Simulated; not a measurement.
Relaxation of the outer planes of the (10-10) surface of MgB2 in its 1x1 cell (cut with top plane B, bottom plane B), outermost plane spacing 0.89 Å in the ideal cut.

Method: PBE (plane waves to 420 eV, PAW).

Slab: 12 atoms, B8Mg4, 9.8 Å thick at the start (thin: gaps and levels are the slab's own); k 12x11x1, smearing 0.1 eV, dipole-corrected; all atoms relaxed; start symmetry kept, larger cells not searched; no spin, no spin-orbit, no U.

```csv
plane,atoms,bulk spacing to the next (Å),relaxed spacing (Å),change (%),rumpling (Å)
1,B,0.888,0.252,-71.6,0.00
2,Mg,0.888,1.376,54.9,0.00
```
